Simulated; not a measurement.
An input (Kohn–Sham DFT with the PBE functional, run with PAW and 420 eV plane waves, no spin-orbit coupling):

Input:
```yaml
crystal:
  lattice:
    - [4.1111228409, 0, 0]
    - [2.0555614204, 3.5603368183, 0]
    - [2.0555614204, -1.1867789394, 3.2541221383]
  atoms:
    - { symbol: Na, position: [0, 0, 0] }
    - { symbol: Cl, position: [0, 0.5, 0.5] }
basis: { ecutwfc: 420, ecutrho_ratio: 4, xc_grid: 2, fft_grid_basis: typed }
kpoints: { mp_grid: { grid: [10, 10, 10] } }
hamiltonian:
  xc: pbe
  dispersion: none
  pseudopotentials: { kind: paw }
scf: { occupations: { method: fermi_dirac, width: 0.05 } }
relax: { f_tol: 0.005, max_steps: 50, cell: { stress_tol: 0.01, fix: [a, b, gamma] } }
output: { forces: true, stress: true }
checkpoint: { write: state.ck, write_every: 1000 }
```

### Question
Which symmetry and how many k-points will the program report, and about how many plane waves at Γ?

### Answer
Space group R-3m (ITA 166) with 12 operations, k-points 116 of 1000, and 929 plane waves at Γ.

### Question
And the final pressure?

### Answer
-0.56 GPa (compression positive).

The cells carry an imposed strain or load. Stability against distortions was not tested. The cell was made from NaCl in the rock salt structure (space group Fm-3m, No. 225) by this change: biaxial strain +2.08 %, plane normal [111], relaxed out of plane.
